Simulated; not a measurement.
## Response to strain in BAs

Take BAs in the zinc blende structure (space group F-43m, No. 216; a = 4.732 Å) as the base. Axes: x, y, z lie along the cube axes.

Strains are applied to the cell, with the other cell strains held at zero, and any free atomic positions relax.

Calculations: plane-wave PAW DFT at the LDA level (unnamed code 420 eV), no SOC.

Notes on the quantities. pressure: mean of the normal stresses, compression positive.

```tsv
case	smallest direct gap	pressure	electron mass	band gap
base	3.29 eV	0.00 GPa	1.3 mₑ along k, 0.22 mₑ across (off the special points)	1.11 eV
uniaxial strain ε_zz = −3.00 %	3.01 eV	4.75 GPa	1.1 mₑ along k, 0.21 mₑ across (off the special points)	0.61 eV
uniaxial strain ε_zz = −2.50 %	[?]	3.91 GPa	1.1 mₑ along k, 0.21 mₑ across (off the special points)	0.70 eV
uniaxial strain ε_zz = −2.00 %	3.10 eV	3.09 GPa	1.1 mₑ along k, 0.21 mₑ across (off the special points)	0.78 eV
uniaxial strain ε_zz = −1.50 %	3.15 eV	2.29 GPa	1.1 mₑ along k, 0.21 mₑ across (off the special points)	0.86 eV
uniaxial strain ε_zz = −1.00 %	3.20 eV	1.51 GPa	1.1 mₑ along k, 0.21 mₑ across (off the special points)	0.94 eV
uniaxial strain ε_zz = −0.50 %	3.24 eV	0.74 GPa	1.1 mₑ along k, 0.21 mₑ across (off the special points)	1.03 eV
uniaxial strain ε_zz = +0.50 %	3.26 eV	-0.73 GPa	1.2 mₑ along k, 0.22 mₑ across (off the special points)	1.07 eV
uniaxial strain ε_zz = +2.00 %	3.16 eV	-2.80 GPa	1.2 mₑ along k, 0.22 mₑ across (off the special points)	0.98 eV
uniaxial strain ε_zz = +3.00 %	3.10 eV	-4.10 GPa	1.2 mₑ along k, 0.22 mₑ across (off the special points)	[?]
```

Q: Complete the table.

A: 
- uniaxial strain ε_zz = −2.50 %, smallest direct gap: 3.05 eV
- uniaxial strain ε_zz = +3.00 %, band gap: 0.91 eV

Masses are band curvatures over ±0.01 Å⁻¹ around the edge. The edge is located on a discrete set of k-points, so the steps between 1.1 and 1.3 mₑ along k shouldn't be read as an effect of strain. Along k means along the line from Γ to the band edge. No phonon test of stability was made. k-point labels follow each cell's own Brillouin zone.
